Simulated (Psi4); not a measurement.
Psi4 1.11, WB97X/def2-svp: Zr(NH)(OMe)2 (C[O][Zr](=[NH])[O]C), 13 atoms. The geometry is a generated start, not checked to be a minimum at this level.

```yaml
task: energy
method: wb97x
basis: def2-svp
memory: 3 GB
maxiter: 100
keys_of_the_molecule_block: symmetry c1
scf_type: df (default)
guess: auto, which took SAD (default)
scf_initial_accelerator: adiis (default)
e_convergence: 1e-06 (default)
d_convergence: 1e-06 (default)
dft_radial_points: 75 (default)
dft_spherical_points: 302 (default)
effective_core_potentials: those of the basis set, past Kr
basis_functions: 136
grid_points: 278136
```

```xyz
13

Zr    -0.3904     1.0749     1.3140
N     -1.8827    -0.0706     1.0666
H     -1.9681    -0.6569     0.2087
O     -0.1507     1.9696    -0.3565
C     -0.3610     1.2229    -1.5270
H     -1.4393     1.0079    -1.6584
H     -0.0128     1.8087    -2.3880
H      0.2086     0.2676    -1.4954
O      1.1205    -0.0777     1.4814
C      1.1990    -1.3724     0.9445
H      2.0069    -1.4170     0.1974
H      1.4319    -2.0895     1.7460
H      0.2381    -1.6677     0.4666
```

Charge 0 and multiplicity 1 are set for this test and not shown to be the ground state.

One run each on 2 threads. Values of diis_max_vecs tried: 3, 6, 10 (default), 20.

**Question.** Which value of diis_max_vecs needs the fewest SCF iterations, and what happens away from it?

**Answer.** Fewest SCF iterations, within one of each other: 10 (default) with 12, 20 with 12. The count rises to 18 at 3. All converge to one solution.

```json
[
 {"diis_max_vecs": "3", "SCF iterations": "18", "end": "same solution"},
 {"diis_max_vecs": "6", "SCF iterations": "14", "end": "same solution"},
 {"diis_max_vecs": "10 (default)", "SCF iterations": "12", "end": "same solution"},
 {"diis_max_vecs": "20", "SCF iterations": "12", "end": "same solution"}
]
```
